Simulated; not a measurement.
C on the N site + O on the N site in metastable zinc-blende GaN: one set of geometries, relaxed with PBE, evaluated (PAW, plane waves to 420 eV, 500 eV under r2SCAN) with PBE, r2SCAN.

Details: 64-site cell; 2×2×2 shifted k-points; start: the N site; N 3.22 Å away; not converged in cell size; relaxed from one start, so a lower configuration may exist.

```json
[
 {"quantity": "host gap (eV)", "PBE": "1.54", "r2SCAN": "1.94"},
 {"quantity": "ε(+1/0) above the VBM (eV)", "PBE": "not bound", "r2SCAN": "not settled"},
 {"quantity": "carrier at charge +1", "PBE": "hole in a host band", "r2SCAN": "not settled"},
 {"quantity": "neutral formation energy against graphite, N2 molecule in a box, O2 molecule in a box (eV)", "PBE": "-0.04", "r2SCAN": "0.10"}
]
```

PBE narrows the gap by 0.40 eV against r2SCAN, the highest level run.

"Not bound" means that the carrier spreads over host band states in this cell; a shallow level, bound over tens of ångströms, can't be resolved here.

The program is a quantum-chemistry and plane-wave code.
